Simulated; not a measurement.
Response to strain in MoSe2

The parent structure is MoSe2 in the 2H-MoS2 type structure (space group P6_3/mmc, No. 194; a = 3.3049 Å, c = 13.0914 Å; layered, stacked along the Cartesian z axis). Axes: x lies along a and z along c of the hexagonal cell.

Strains are applied to the cell and any free atomic positions relax.

Levels (PAW, earlier PAW set): r2SCAN+rVV10 (500 eV, spin-orbit coupling left out); HSE06 (420 eV, scalar-relativistic without spin-orbit coupling).

Band gaps by level, all at the geometries relaxed with r2SCAN+rVV10:

| case | r2SCAN+rVV10 | HSE06 |
|---|---|---|
| base | 0.98 eV | 1.39 eV |
| uniaxial strain ε_zz = +1.13 % | 1.04 eV | ___ |
| strain tensor (xx, yy, zz, yz, xz, xy) = (−0.41, −0.85, −0.51, +0.58, +1.64, −0.64) % | 0.96 eV | ___ |
| strain tensor (xx, yy, zz, yz, xz, xy) = (+1.04, +0.63, +0.43, −1.22, +0.21, −0.57) % | 0.98 eV | 1.40 eV |

### Question
Some entries are withheld; estimate them.

### Answer

- uniaxial strain ε_zz = +1.13 %, HSE06: 1.45 eV
- strain tensor (xx, yy, zz, yz, xz, xy) = (−0.41, −0.85, −0.51, +0.58, +1.64, −0.64) %, HSE06: 1.36 eV

Single points use the geometry relaxed with r2SCAN+rVV10. HSE06 gaps are upper bounds (no full band path). No phonon test of stability was made.
